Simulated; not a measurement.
# Ti with two functionals, uniaxial strain ε_zz = +1.05 %

Base system: Ti (space group P6/mmm, No. 191; a = 4.581 Å, c = 2.832 Å; a cell from a computed database, its experimental status unchecked; relaxed with 0.1 eV smearing). Axes: x lies along a and z along c of the hexagonal cell.

(Cell as relaxed with PBE.)

Levels (PAW, earlier PAW set): PBE (420 eV, spin-orbit coupling left out); r2SCAN (500 eV, no spin-orbit coupling).

Each level relaxes its own structure.

```tsv
base	PBE	r2SCAN
volume per atom	17.16 Å³	17.03 Å³
lattice parameter a	4.581 Å	4.568 Å
band gap	zero	zero
```

One thing is altered: the cell is stretched by 1.05 % along z with no lateral relaxation, atoms relaxed at fixed cell.

```csv
quantity,PBE,r2SCAN
shortest interatomic distance,2.645 Å,[?]
"pressure (mean of the normal stresses, compression positive)",-1.2 GPa,[?]
energy relative to the base (free energy F),+1.4 meV/atom,[?]
```

Question: What does r2SCAN give?

Answer: 
- shortest interatomic distance, r2SCAN: 2.637 Å
- pressure (mean of the normal stresses, compression positive), r2SCAN: -1.3 GPa
- energy relative to the base (free energy F), r2SCAN: +1.5 meV/atom

PBE's shortest interatomic distance lies 0.0074 Å above r2SCAN's (0.3 %). Neither level is exact; r2SCAN is the comparison here, not a measurement.

No phonon test of stability was made. The final runs are not spin-polarised. This is not the structure that Ti has at room temperature and ambient pressure.
